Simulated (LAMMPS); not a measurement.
Symmetric tilt boundaries about [001] in C (diamond structure) at 0 K, each the lowest of many starting structures.

Computed with classical force field (static), pair style tersoff, file SiCGe.tersoff (SiCGe.tersoff-Si(D)-C), run in LAMMPS.

```tsv
rotation (°)	energy	Σ	excess volume	plane
22.6	4.96 J/m²	13	0.31 Å	(510)
28.1	5.30 J/m²	17	0.24 Å	(410)
41.1	5.48 J/m²	73	0.25 Å	(830)
53.1	4.99 J/m²	5	0.10 Å	(210)
59.5	5.37 J/m²	65	0.25 Å	(740)
67.4	4.03 J/m²	13	1.23 Å	(320)
73.7	4.65 J/m²	25	0.32 Å	(430)
```

Caution (rows 41.1; 59.5; 67.4; 73.7): the lowest energy was reached by under three starts, so a lower structure may have been missed.
